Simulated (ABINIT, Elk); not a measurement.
An Elk input for a self-consistent single point of Ti (P1, 3 atoms in the cell) (DFT, PBEsol, all-electron FP-LAPW, Elk's shipped species files, APW+lo basis with extra local orbitals):

```
tasks
  0

xctype
  22

rgkmax
  7.5

gmaxvr
  16.0

nxlo
  2

lorbcnd
  .true.

rmtscf
  0.94

lmaxi
  3

stype
  3

swidth
  0.00499791

scale
  8.63107792

avec
    1.0000000000    0.0000000132    0.0000000000
   -0.5000000114    0.8660253972    0.0000000000
    0.0000000000    0.0000000000    0.6187894040

sppath
  './'

atoms
  1   : nspecies
  'Ti.in'   : spfname
  3   : natoms; atposl, bfcmt below
  0.0017900000  0.0084260000  0.0266460000    0.0 0.0 0.0
  0.3197200000  0.6516700000  0.4942980000    0.0 0.0 0.0
  0.6784900000  0.3399040000  0.4790560000    0.0 0.0 0.0

ngridk
  5 5 7
```

Write the same calculation as an input for ABINIT.

One input that does it (others would too):

```
# Ti, PseudoDojo nc-sr-04 PBEsol standard
pp_dirpath "./"
pseudos "Ti.upf"
acell 4.5673700000 4.5673696116 2.8262400000 Angstrom
rprim
         1.0000000000    0.0000000000    0.0000000000
        -0.5000000425    0.8660253792    0.0000000000
         0.0000000000    0.0000000000    1.0000000000
natom 3
ntypat 1
znucl 22
typat 1 1 1
xcart
        -0.0110667375    0.0333286891    0.0753079910
        -0.0279294675    2.5776533149    1.3970047795
         2.3226812051    1.3444759960    1.3539272294
      Angstrom
ecut 1143 eV
occopt 3
tsmear 0.136 eV
nband 24
kptopt 1
ngkpt 5 5 7
nshiftk 1
shiftk 0 0 0
nstep 60
tolvrs 1.0e-12
prtwf 0
prtden 0
enunit 1
```

Basis, cutoffs, solver keys and any potentials are the target program's own. This input uses DFT, PBEsol, plane waves, norm-conserving pseudopotentials (PseudoDojo nc-sr-04 PBEsol standard).

The starting cell comes from a database of computed structures (which also holds hypothetical and non-ambient phases and stackings), without a prior relaxation at this level. Its atoms were displaced at random from the sites of space group no. 191.
